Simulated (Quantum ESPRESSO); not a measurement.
# How a calculation on the (001) slab of TiAl3 (cut from a parent of space group no. 139; 8 atoms in the cell) responds to its settings

```
Al3Ti
1.0
    3.82221     0.00000     0.00000
    0.00000     3.82221     0.00000
    0.00000     0.00000    16.42100
Ti Al
2 6
Direct
  0.00391   0.00030   0.69723
  0.49080   0.49965   0.43368
  0.50232   0.49973   0.69530
  0.99828   0.49348   0.30391
  0.50931   0.99625   0.30384
  0.00352   0.00731   0.43533
  0.49746   0.00696   0.56483
  0.99441   0.49633   0.56588
```

Base run A: PBE, PseudoDojo standard norm-conserving (PBE) pseudopotentials in Quantum ESPRESSO, self-consistent single point.

Its settings: ecutwfc = 85 Ry; occupations = smearing; smearing = cold; degauss = 0.019992 Ry; mixing_mode = local-TF; potentials = {Ti: Ti.upf, Al: Al.upf}; K_POINTS = automatic 5 5 1 0 0 0; tefield = true; dipfield = true; edir = 3; emaxpos = 0.971; eopreg = 0.05; eamp = 0; conv_thr = 1e-10 Ry; mixing_beta = 0.3.

The starting cell comes from a database of computed structures (which also holds hypothetical and non-ambient phases and stackings), without a prior relaxation at this level. The slab is cut from that crystal, and its faces are unrelaxed. Its atoms were displaced at random. Spin polarisation is off.

ΔF is the free energy per atom less that of run A. A dash stands where there is no value to compare (another energy zero or no entropy term, no result, no spin, no clean gap, or a mesh too coarse for one). 

```tsv
run	nbnd	ΔF (meV/atom)	largest force (eV/Å)	ending
A	default	0.00	0.707	converged
B	21	–	–	not converged
C	22	see below	0.762	converged
D	23	0.10	0.715	converged
E	25	0.00	0.707	converged
F	29	0.00	0.707	converged
```

Run D against A: The free energy is nearly the same (within 1 meV/atom) and the largest force hardly changes (0.707 to 0.715 eV/Å).

Run C against A: The run converged, but after 85 iterations instead of 41. With too few bands for the smeared occupations, its free energy is higher (−3608.4092 against −3608.4234 eV per cell of 8 atoms), and the largest force rises from 0.707 to 0.762 eV/Å.

Run B against A: The run ended unconverged after 100 iterations.
